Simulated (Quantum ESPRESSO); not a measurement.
**Input and output of a self-consistent single point for P2W (C2/m, 6 atoms in the cell) (Quantum ESPRESSO)**

Level of theory: PBEsol, GBRV 1.5 ultrasoft (PBESOL) pseudopotentials (plane waves; Quantum ESPRESSO).

Input as run:

```fortran
&control
 calculation = 'scf'
 prefix = 'P2W'
 outdir = './tmp/'
 pseudo_dir = './'
 tprnfor = .true.
 tstress = .true.
/
&system
 ibrav = 0
 nat = 6
 ntyp = 2
 ecutwfc = 40
 ecutrho = 320
 occupations = 'smearing'
 smearing = 'fd'
 degauss = 0.0073499
/
&electrons
 conv_thr = 1e-10
 mixing_beta = 0.3
/
ATOMIC_SPECIES
P     30.9738  p_pbesol_v1.5.uspp.F.UPF
W    183.8400  w_pbesol_v1.2.uspp.F.UPF
CELL_PARAMETERS angstrom
   4.2390400000    -1.5952600000     0.0000000000
   4.2390400000     1.5952600000     0.0000000000
  -3.6643420000     0.0000000000     6.5227100000
ATOMIC_POSITIONS crystal
P     0.1382200000    0.1382200000    0.0250000000
P     0.8617800000    0.8617800000    0.9750000000
P     0.4002100000    0.4002100000    0.5996200000
P     0.5997900000    0.5997900000    0.4003800000
W     0.8420100000    0.8420100000    0.2929800000
W     0.1579900000    0.1579900000    0.7070200000
K_POINTS automatic
8 8 3  0 0 0
```

Log, with long lists cut:

```
     Message from routine setup:
     using ibrav=0 with symmetry is DISCOURAGED, use correct ibrav instead
     G-vector sticks info
     --------------------
     sticks:   dense  smooth     PW     G-vecs:    dense   smooth      PW
     Sum        1237     625    193                57611    20363    3817

     bravais-lattice index     =            0
     lattice parameter (alat)  =       8.5591  a.u.
     unit-cell volume          =     595.3244 (a.u.)^3
     number of atoms/cell      =            6
     number of atomic types    =            2
     number of electrons       =        48.00
     number of Kohn-Sham states=           29
     kinetic-energy cutoff     =      40.0000  Ry
     charge density cutoff     =     320.0000  Ry
     scf convergence threshold =      1.0E-10
     mixing beta               =       0.3000
     number of iterations used =            8  plain     mixing
     Exchange-correlation= SLA  PW   PSX  PSC
                           (   1   4  10   8   0   0   0)

     crystal axes: (cart. coord. in units of alat)
               a(1) = (   0.935921  -0.352211   0.000000 )
               a(2) = (   0.935921   0.352211   0.000000 )
               a(3) = (  -0.809035   0.000000   1.440123 )

     reciprocal axes: (cart. coord. in units 2 pi/alat)
               b(1) = (  0.534233 -1.419603  0.300123 )
               b(2) = (  0.534233  1.419603  0.300123 )
               b(3) = ( -0.000000  0.000000  0.694385 )

     ./p_pbesol_v1.5.uspp.F.UPF
     Pseudo is Ultrasoft + core correction, Zval =  5.0
     Using radial grid of  903 points,  6 beta functions with:
     Q(r) pseudized with  8 coefficients,  rinner =    1.300   1.300   1.300
                                                       1.300   1.300

     ./w_pbesol_v1.2.uspp.F.UPF
     Pseudo is Ultrasoft + core correction, Zval = 14.0
     Using radial grid of  923 points,  8 beta functions with:
     Q(r) pseudized with  6 coefficients,  rinner =    1.350   1.350   1.350
                                                       1.350   1.350   1.350
                                                       1.350

     atomic species   valence    mass     pseudopotential
     P                 5.00    30.97380     P ( 1.00)
     W                14.00   183.84000     W ( 1.00)

      4 Sym. Ops., with inversion, found

   Cartesian axes

     site n.     atom                  positions (alat units)
         1        P      tau(   1) = (   0.2385000   0.0000000   0.0360031  )
         2        P      tau(   2) = (   0.8243059   0.0000000   1.4041199  )
         3        P      tau(   3) = (   0.2640158   0.0000000   0.8635265  )
         4        P      tau(   4) = (   0.7987901   0.0000000   0.5765964  )
         5        W      tau(   5) = (   1.3390778   0.0000000   0.4219272  )
         6        W      tau(   6) = (  -0.2762720   0.0000000   1.0181957  )

     number of k points=    57  Fermi-Dirac smearing, width (Ry)=  0.0073
                       cart. coord. in units 2pi/alat
        k(    1) = (   0.0000000   0.0000000   0.0000000), wk =   0.0104167
        k(    2) = (   0.0000000   0.0000000   0.2314617), wk =   0.0208333
        k(    3) = (   0.0667792   0.1774504   0.0375153), wk =   0.0416667
   [... 54 lines left out ...]

     Dense  grid:    57611 G-vectors     FFT dimensions: (  50,  50,  81)

     Smooth grid:    20363 G-vectors     FFT dimensions: (  36,  36,  60)

     Initial potential from superposition of free atoms

     starting charge      47.7988, renormalised to      48.0000

     negative rho (up, down):  1.236E-01 0.000E+00

     Self-consistent Calculation

     iteration #  1     ecut=    40.00 Ry     beta= 0.30
     Davidson diagonalization with overlap
     ethr =  1.00E-02,  avg # of iterations =  2.2

     Threshold (ethr) on eigenvalues was too large:
     Diagonalizing with lowered threshold

     Davidson diagonalization with overlap
     ethr =  2.36E-04,  avg # of iterations =  4.0

     negative rho (up, down):  1.254E-01 0.000E+00

     total energy              =    -380.21210520 Ry
     estimated scf accuracy    <       0.12070894 Ry

     iteration #  2     ecut=    40.00 Ry     beta= 0.30
     Davidson diagonalization with overlap
     ethr =  2.51E-04,  avg # of iterations =  1.5

     negative rho (up, down):  1.277E-01 0.000E+00

     total energy              =    -380.20513170 Ry
     estimated scf accuracy    <       0.04207778 Ry

     iteration #  3     ecut=    40.00 Ry     beta= 0.30
     Davidson diagonalization with overlap
     ethr =  8.77E-05,  avg # of iterations =  2.0

     negative rho (up, down):  1.294E-01 0.000E+00

     total energy              =    -380.20593974 Ry
     estimated scf accuracy    <       0.01152592 Ry

   [... 9 blocks of this kind left out ...]

     iteration # 13     ecut=    40.00 Ry     beta= 0.30
     Davidson diagonalization with overlap
     ethr =  6.88E-12,  avg # of iterations =  1.1

     negative rho (up, down):  1.304E-01 0.000E+00

     total energy              =    -380.20695098 Ry
     estimated scf accuracy    <          2.3E-09 Ry

     iteration # 14     ecut=    40.00 Ry     beta= 0.30
     Davidson diagonalization with overlap
     ethr =  4.81E-12,  avg # of iterations =  2.2

     negative rho (up, down):  1.304E-01 0.000E+00

     End of self-consistent calculation

          k = 0.0000 0.0000 0.0000 (  2553 PWs)   bands (ev):

   -58.7571 -58.7443 -23.2075 -22.9939 -22.9809 -22.9696 -22.9516 -22.9350
     0.0752   2.3622   4.6902   6.9960   7.7350   8.8460   9.0341  11.7340
    11.9393  11.9656  12.1012  12.4204  13.1006  13.3624  13.7273  15.0926
    15.8523  16.4277  17.1755  18.3366  19.1834

          k = 0.0000 0.0000 0.2315 (  2538 PWs)   bands (ev):

   -58.7570 -58.7444 -23.1977 -22.9949 -22.9891 -22.9683 -22.9496 -22.9376
     0.4456   1.5512   5.2012   6.9465   8.0571   9.0323   9.4189  10.5716
    11.6440  11.8729  12.1324  12.4860  12.8804  13.4836  13.9001  14.9377
    16.3257  16.6474  17.5681  18.2141  18.4121

   [... 55 blocks of this kind left out ...]

     the Fermi energy is    15.4880 ev

!    total energy              =    -380.20695098 Ry
     estimated scf accuracy    <          7.5E-11 Ry
     smearing contrib. (-TS)   =      -0.00482711 Ry
     internal energy E=F+TS    =    -380.20212387 Ry

     The total energy is F=E-TS. E is the sum of the following terms:
     one-electron contribution =     -68.92027813 Ry
     hartree contribution      =      59.54293555 Ry
     xc contribution           =    -106.06668766 Ry
     ewald contribution        =    -264.75809363 Ry

     convergence has been achieved in  14 iterations

     negative rho (up, down):  1.304E-01 0.000E+00

     Forces acting on atoms (cartesian axes, Ry/au):

     atom    1 type  1   force =     0.00496549    0.00000000   -0.00011741
     atom    2 type  1   force =    -0.00496549    0.00000000    0.00011741
     atom    3 type  1   force =    -0.00607369    0.00000000    0.00108642
     atom    4 type  1   force =     0.00607369    0.00000000   -0.00108642
     atom    5 type  2   force =    -0.00258397    0.00000000    0.00603598
     atom    6 type  2   force =     0.00258397    0.00000000   -0.00603598

     Total force =     0.014550     Total SCF correction =     0.000014

     negative rho (up, down):  1.304E-01 0.000E+00
          total   stress  (Ry/bohr**3)                   (kbar)     P=      -44.26
  -0.00021624   0.00000000   0.00004260          -31.81        0.00        6.27
   0.00000000  -0.00038342   0.00000000            0.00      -56.40        0.00
   0.00004260   0.00000000  -0.00030288            6.27        0.00      -44.55

   JOB DONE.
```

The run converged in 14 iterations.

The starting cell comes from a database of computed structures (which also holds hypothetical and non-ambient phases and stackings), without a prior relaxation at this level. Spin polarisation is off. With a pressure of about -4 GPa the cell is away from its equilibrium volume at this level.

Cost on one core of a shared machine: roughly 3 min.
